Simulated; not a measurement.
Starting structure for N on the (100) surface of germanium (p(2x2) alternately buckled dimers; a constructed slab, bottom: dihydride, held), one in a cell of 66 Å², started at the site 'top Ge #2'.

```
CELL_PARAMETERS angstrom
      8.14587     0.00000     0.00000
      0.00000     8.14587     0.00000
      0.00000     0.00000    30.50000
ATOMIC_POSITIONS crystal
  Ge 0.25000 0.00000 0.34812
  Ge 0.75000 0.00000 0.34812
  Ge 0.25000 0.50000 0.34812
  Ge 0.75000 0.50000 0.34812
  Ge 0.25000 0.25000 0.39534
  Ge 0.75000 0.25000 0.39534
  Ge 0.25000 0.75000 0.39534
  Ge 0.75000 0.75000 0.39534
  Ge 0.99798 0.25025 0.44210
  Ge 0.50202 0.24975 0.44210
  Ge 0.99798 0.74975 0.44210
  Ge 0.50202 0.75025 0.44210
  Ge 0.99146 0.00000 0.48903
  Ge 0.50156 0.00000 0.48925
  Ge 0.99844 0.50000 0.48925
  Ge 0.50854 0.50000 0.48903
  Ge 0.24535 0.00000 0.53298
  Ge 0.74599 0.00000 0.53930
  Ge 0.25465 0.50000 0.53298
  Ge 0.75401 0.50000 0.53930
  Ge 0.25000 0.25000 0.57925
  Ge 0.75000 0.25000 0.58772
  Ge 0.25000 0.75000 0.57925
  Ge 0.75000 0.75000 0.58772
  Ge 0.01083 0.23375 0.63209
  Ge 0.48917 0.26625 0.63209
  Ge 0.01083 0.76625 0.63209
  Ge 0.48917 0.73375 0.63209
  Ge 0.07854 0.00000 0.68573
  Ge 0.37519 0.00000 0.65713
  Ge 0.12481 0.50000 0.65713
  Ge 0.42146 0.50000 0.68573
  H  0.39806 0.00000 0.31517
  H  0.10194 0.00000 0.31517
  H  0.89806 0.00000 0.31517
  H  0.60194 0.00000 0.31517
  H  0.39806 0.50000 0.31517
  H  0.10194 0.50000 0.31517
  H  0.89806 0.50000 0.31517
  H  0.60194 0.50000 0.31517
  N  0.37519 0.00000 0.72113
```

Calculation: PBE (plane waves to 420 eV, PAW).

Slab: 41 atoms, 11.3 Å thick at the start with caps and adatoms under the adsorbate (thin: gaps and levels are the slab's own); k 3x3x1, smearing 0.01 eV, dipole-corrected; 24 atoms held, the rest relaxed; symmetry of the start imposed; spin-polarised, no spin-orbit, no U, no dispersion correction. Held atoms (counted from 1): 1, 2, 3, 4, 5, 6, 7, 8, 9, 10, 11, 12, 13, 14, 15, 16, 33, 34, 35, 36, 37, 38, 39, 40.

### Question
Which atoms move most when this structure relaxes, how far, and what energy is gained?

### Answer
the energy falls by 2.32 eV; the adsorbate broke or entered a bond of the host. The run ends with a moment of 0.3 μB a cell, a value that depends on the mesh. At the end it is bonded to 2 Ge. In PBE it is, or lies within 0.03 eV of, the lowest of the starts that converged. Moves over a fifth of the largest (Å, atoms counted from 1):

```csv
atom,Δx,Δy,Δz
N41,-0.87,0.00,-0.80
Ge30,0.55,0.00,0.14
Ge29,-0.25,0.00,0.43
```

Path of the relaxation:

```json
[
 {"step": "1", "E − E_final (eV)": "2.316", "largest force component (eV/Å)": "2.098"},
 {"step": "3", "E − E_final (eV)": "1.096", "largest force component (eV/Å)": "1.932"},
 {"step": "5", "E − E_final (eV)": "0.383", "largest force component (eV/Å)": "2.644"},
 {"step": "7", "E − E_final (eV)": "0.060", "largest force component (eV/Å)": "0.500"},
 {"step": "8", "E − E_final (eV)": "0.027", "largest force component (eV/Å)": "0.218"},
 {"step": "11", "E − E_final (eV)": "0.011", "largest force component (eV/Å)": "0.056"},
 {"step": "15", "E − E_final (eV)": "0.000", "largest force component (eV/Å)": "0.017"},
 {"step": "17", "E − E_final (eV)": "0.000", "largest force component (eV/Å)": "0.016"}
]
```
